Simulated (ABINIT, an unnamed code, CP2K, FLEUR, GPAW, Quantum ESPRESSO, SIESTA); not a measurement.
## BN (P6_3mc, 4 atoms in the cell) computed with different codes at matched settings

Self-consistent single point.

```xyz
4
Lattice="2.5131 0.0000 0.0000 -1.2565 2.1764 0.0000 0.0000 0.0000 4.1592" Properties=species:S:1:pos:R:3 pbc="T T T"
B      1.2565     0.7255     4.1581
B      0.0000     1.4509     2.0784
N      1.2565     0.7255     2.6007
N      0.0000     1.4509     0.5211
```

All programs got the same cell, k-point mesh and kind of occupations (in the unnamed code's words: kpoints.mp_grid.grid = 10 10 6; scf.occupations.method = fermi_dirac; scf.occupations.width = 0.05 eV); potentials, basis and cutoffs are each program's usual ones.

```json
[
 {"code": "GPAW", "model": "PBE, GPAW PAW datasets PBE (gpaw-data 1.0.1)", "pressure (GPa)": "–", "largest force (eV/Å)": "0.022", "k-points": "56", "cutoff": "950 eV"},
 {"code": "unnamed code", "model": "PBE, PAW files", "pressure (GPa)": "18.73", "largest force (eV/Å)": "0.020", "k-points": "56", "cutoff": "default"},
 {"code": "FLEUR", "model": "PBE, all-electron FLAPW (FLEUR), scalar-relativistic valence", "pressure (GPa)": "–", "largest force (eV/Å)": "0.023", "k-points": "56", "cutoff": "Kmax 4.5 1/bohr"},
 {"code": "SIESTA", "model": "GGA PBE, numerical atomic orbitals DZP, PseudoDojo PBE standard norm-conserving potentials (rewritten from UPF to PSML)", "pressure (GPa)": "20.67", "largest force (eV/Å)": "0.047", "k-points": "338", "cutoff": "grid 300 Ry"},
 {"code": "ABINIT", "model": "PBE, PAW (JTH v2.0 PBE PAW)", "pressure (GPa)": "19.54", "largest force (eV/Å)": "0.026", "k-points": "56", "cutoff": "26 Ha"},
 {"code": "Quantum ESPRESSO", "model": "PBE, SSSP 1.1.2 efficiency (PBE) pseudopotentials", "pressure (GPa)": "18.41", "largest force (eV/Å)": "0.017", "k-points": "56", "cutoff": "45 Ry"},
 {"code": "CP2K", "model": "PBE, GPW, DZVP-MOLOPT-SR-GTH basis, GTH-PBE potentials (GTH_POTENTIALS)", "pressure (GPa)": "20.98", "largest force (eV/Å)": "–", "k-points": "304", "cutoff": "grid 400 Ry"}
]
```

Size of the force on each atom (eV/Å): Sizes of forces hide their directions. In this crystal the forces on B and N must cancel, so their sizes should be equal. GPAW's are not (0.022 and 0.010), which is a numerical error as large as the differences between most of the programs.

```json
[
 {"code": "GPAW", "B1": "0.022", "B2": "0.022", "N3": "0.010", "N4": "0.010"},
 {"code": "unnamed code", "B1": "0.020", "B2": "0.020", "N3": "0.020", "N4": "0.020"},
 {"code": "FLEUR", "B1": "0.023", "B2": "0.023", "N3": "0.022", "N4": "0.022"},
 {"code": "SIESTA", "B1": "0.047", "B2": "0.047", "N3": "0.045", "N4": "0.045"},
 {"code": "ABINIT", "B1": "0.026", "B2": "0.026", "N3": "0.026", "N4": "0.026"},
 {"code": "Quantum ESPRESSO", "B1": "0.017", "B2": "0.017", "N3": "0.017", "N4": "0.017"}
]
```

A dash marks a value that a program does not give, or that is left out as unsure.

The spread over the programs that give each value: pressure within 2.57 GPa; largest force within 0.030 eV/Å.

The starting cell comes from a database of computed structures (which also holds hypothetical and non-ambient phases and stackings), without a prior relaxation at this level. Its lattice was rescaled by a random factor within 2.5 % of one. On the unnamed code's run: In the base run, with a pressure of about 19 GPa the cell is away from its equilibrium volume at this level. A gap is left out here, as mesh or smearing make it unsure.

Q: Why do the programs differ, and what cannot be compared?

A: Differences of this kind can come from the potentials, where these differ, and from what each basis and cutoff leave unconverged. The zero of total energies and Fermi levels follows the potentials and each program's conventions, so they are not compared here. SIESTA and CP2K use small atom-centred bases, whose incompleteness enters pressures, forces and empty levels differently from a plane-wave cutoff. FLEUR treats all electrons, but the usual bases taken here (sphere radii, linearisation, local orbitals, empty states) were not tested for convergence, so the values are no reference for the others. The unnamed code's pressure is given at a fixed set of plane waves, as the other plane-wave codes print theirs; with its correction for the finite basis it is 19.35 GPa (the shift of 0.62 GPa shows how far the cutoff is from converged). The pressure of GPAW is left out: its cutoff lies under the one at which its stress was checked. The programs reduce the same mesh by symmetry to different extents, which changes the work and not the result. In the pressure, SIESTA (by 1.94) and CP2K (by 2.24) lie more than 1 GPa from the median of the plane-wave programs.

This mesh misses zone-boundary points where a band edge of such crystals can lie, so no gaps are given.

The unnamed code is a program for electronic structure.

Keys are those of the unnamed code.
